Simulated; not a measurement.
The parent structure is BP in the zinc blende structure (space group F-43m, No. 216; a = 4.548 Å).

All numbers come from PBE (PAW; 420 eV plane waves; no spin-orbit coupling).

Before the change:

```
Property                                      Value
-------------------  ------------------------------
Band gap                                    1.25 eV
Lattice parameter a                         4.548 Å
Gap character        indirect, Γ → Γ–X (83 % along)
```

The change: a hydrostatic pressure of 60 GPa.

### Question
What does the calculation give for the band gap, lattice parameter a and gap character after the change?

### Answer
The band gap decreases by 0.415 eV (1.25 eV → 0.83 eV); the lattice parameter a shrinks by 0.3467 Å (4.548 Å → 4.202 Å); the gap character changes from indirect, Γ → Γ–X (83 % along) to indirect, Γ → X.

Load acts through the strain it causes; cell and atoms are relaxed under it. Whether these cells are dynamically stable was not tested. Competing high-pressure phases were not computed.
